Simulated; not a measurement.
System: antifluorite Li₂Se. Method: G0W0@HSE06 (hard PAW, contour deformation, complete-basis limit).

Settings: largest k mesh 8×8×8 (not extrapolated in the mesh).

The cell has the measured lattice: a = 6.002 Å, b = 6.002 Å, c = 6.002 Å, α = 90.00°, β = 90.00°, γ = 90.00°.

### Question
Predict the band gap.

### Answer

- band gap = 5.06 eV (indirect)

Note: GW on a hybrid start was not checked against another program; cell and atoms aren't relaxed at this level; the gap holds a correction of +0.28 eV to the complete basis.

Spin–orbit coupling is not included.

Computed values are for the static lattice.

Computing time: roughly 5 core-hours.

The program is an electronic-structure code.
